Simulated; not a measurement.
By hand: energy of configuration A over configuration B

We look at the energy of configuration A over configuration B. The value is E(A) − E(B).

A: a slab of MgO (rock salt, Fm-3m) cut along (100), 27 atoms, square cell of 6.02 Å (36.2 Å²), symmetry Pm, 7.1 Å thick under 16 Å of vacuum, in-plane vectors held at the crystal's; planes from bottom to top: Mg4O4 × 3 | H | O | H, its two faces unlike (dipole correction applied); added, foreign or displaced atoms, above the top plane and within the planes: OH bound through O to 4 Mg at 2.30 Å; OH bound through O to 2 Mg at 2.11 Å; spin state with PBE: run without spin.

B: a slab of MgO (rock salt, Fm-3m) cut along (100), 27 atoms, square cell of 6.02 Å (36.2 Å²), symmetry P1, 6.9 Å thick under 16 Å of vacuum, in-plane vectors held at the crystal's; planes from bottom to top: Mg4O4 × 3 | H | HO, its two faces unlike (dipole correction applied); added, foreign or displaced atoms, above the top plane: H2O bound through O to 1 Mg at 2.24 Å; spin state with PBE: run without spin.

Setting: static, neutral cells (PAW) whose structures rest at the PBE level. The program runs with its PAW set soft_1. Other levels take these structures. The lattices are those relaxed with PBE, so at other levels the solids can be strained, which adds to the spread. Both cells are relaxed with PBE till forces fall under 0.03 eV/Å, A from a start prepared with the learned potential CHGNet, B from one without such preparation. A dispersion term (D3(BJ), or D4 for r2SCAN) was computed beside these levels and is taken off wherever the name lacks it. Cell A has symmetry Pm and got no random move, so less symmetric positions, which may lie lower, weren't tried.

Total energies of the cells in eV, at zero smearing width. They compare only within one column; the weights balance every element.

```csv
cell,atoms,weight,r2SCAN,PBE+D3(BJ)
A: MgO(100) slab with 2 OH,27,+1,-30574.51572,-30529.14237
B: MgO(100) slab with H2O,27,−1,-30575.55028,-30530.17690
```

r2SCAN: (-30574.51572) − (-30575.55028) = 1.035 eV.

PBE+D3(BJ): (-30529.14237) − (-30530.17690) = 1.035 eV.
